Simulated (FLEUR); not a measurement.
Checking a run of FLEUR on a sheet of W2C (3 atoms in the cell). The aim is a self-consistent single point with DFT, PBE, all-electron FLAPW (FLEUR, film geometry), scalar-relativistic valence.

Cell that was meant: a = 3.0575 Å, b = 3.0575 Å, c = 16.5414 Å, α = 90.00°, β = 90.00°, γ = 120.00°.

Part of the input:

```xml
      <ldaU l_linMix="F" mixParam="0.05" spinf="1.0"/>
   </calculationSetup>
   <cell>
      <bzIntegration valenceElectrons="32.0" mode="hist" fermiSmearingEnergy="0.1">
         <kPointListSelection listName="default-1"/>
         <!-- k-points included here -->
         <xi:include xmlns:xi="http://www.w3.org/2001/XInclude" href="kpts.xml"> </xi:include>
```

Output (repeated stretches shortened):

```
      Welcome to FLEUR        (www.flapw.de)
      MaX-Release 8.1          (www.max-centre.eu)

 ========== k-point set info ==========
 Selected k-point list: default-1
 k-point list type: mesh
 8 x 8 x 1
 Number of k points: 10

 ------------Calculation Setup---------------------------
           1           2           5          10
 Number of basis functions:          619
 Iteration:     1   Distance:      21.73818544 me/bohr^3
 Iteration:     2   Distance:      19.36326239 me/bohr^3
 Iteration:     3   Distance:       7.06962594 me/bohr^3
 Iteration:     4   Distance:       4.52828802 me/bohr^3
 Iteration:     5   Distance:       2.77577592 me/bohr^3
   [... 28 lines left out ...]
 Iteration:    34   Distance:       0.00005937 me/bohr^3
 Iteration:    35   Distance:       0.00003399 me/bohr^3
 Iteration:    36   Distance:       0.00001516 me/bohr^3
 Iteration:    37   Distance:       0.00000658 me/bohr^3
 Reset of history
 Run finished successfully
 Stop message:
   Structural relaxation: new displacements generated

[file out, last iteration]
             iter=     38
[...]
          vacuum :                            -0.0376557439
 9990nmzxy=  100
 9992nmzdiff=  153
          vacuum :                            -0.1599649305
          total density-effective poten   -5.6378712109E+04
          vacuum :                            -0.1000540265
          total charge density-energy d   -6.5612179424E+02
 Updated energy parameters for spin:           1
[...]
 fermi energy and band-weighting factors:
   -0.001746

[...]
FERMIE:
          first approx. to ef    (T=0)  :  -0.215969 htr   (energy of the highest occ. eigenvalue)
          number of occ. states  (T=0)  :        161
   [... lines left out ...]
FERHIS:  Fermi-Energy by histogram:
          bandgap                     :   0.009706 htr
          charge neutrality (T=0)     :   0.125000    (zero if the highest occ. eigenvalue is "entirely" occupied)
     EF_NEWTON:  Adjust Fermi-Energy by Newton-Method.
 Direct bandgap for spin            1 :    1.8306359338724182E-002  Htr
 ---->    free energy=                    -32371.2119749826 htr
   [... lines left out ...]
      extrapolation for T->0
 ---->    total electron energy=          -32370.4197507362 htr
 ***** TOTAL FORCES ON ATOMS *****
 TOTAL FORCE FOR ATOM TYPE=  1  X=  0.000   Y=  0.000   Z=  0.000
                       FX_TOT= 0.000000 FY_TOT= 0.000000 FZ_TOT= 0.000000
 TOTAL FORCE FOR ATOM TYPE=  2  X=  2.889   Y= -1.668   Z=  2.401
                       FX_TOT= 0.000000 FY_TOT= 0.000000 FZ_TOT= 0.079727
```

FLEUR gives forces in its relaxation mode, with a further iteration, so its stop message speaks of a relaxation.

Question: Can these results be used? Check the input.

Answer: The run is not sound. The fault is an energy in the wrong unit. A bare number is read in the key's own unit, and eV, Ry (13.6 eV) and Ha (27.2 eV) lie far apart, so the setting ends up far from the one that was meant. To fix it, convert the value to the unit that the key expects. The run converged in 37 iterations without an error; against the sound input the free energy goes down by 8.61 eV/atom and the largest force goes from 1.692 to 4.100 eV/Å.

The sound input it was made from differs as follows (other fixes are possible):
```diff
-      <bzIntegration valenceElectrons="32.0" mode="hist" fermiSmearingEnergy="0.1">
+      <bzIntegration valenceElectrons="32.0" mode="hist" fermiSmearingEnergy="0.00367493">
```

With that input, the run converged in 27 iterations: free energy E − TS -880839.7307 eV; Fermi level (on the code's own zero) -5.10 eV; largest force (vector length) 1.692 eV/Å (DFT, PBE, all-electron FLAPW (FLEUR, film geometry), scalar-relativistic valence).

On the sound input: the starting cell was generated: these elements placed on a structure prototype, without a prior relaxation; it need not be a known phase or ordering of this composition. Its lattice was rescaled in the plane by a random factor within 2.5 % of one. Spin-orbit coupling is off. Spin polarisation is off. Values depend on the basis (sphere radii, cutoffs, local orbitals), which need not be converged. Forces in this geometry exceed 1 eV/Å. The log's line on a gap gives a spacing of levels on this mesh, which the program prints for metals too.
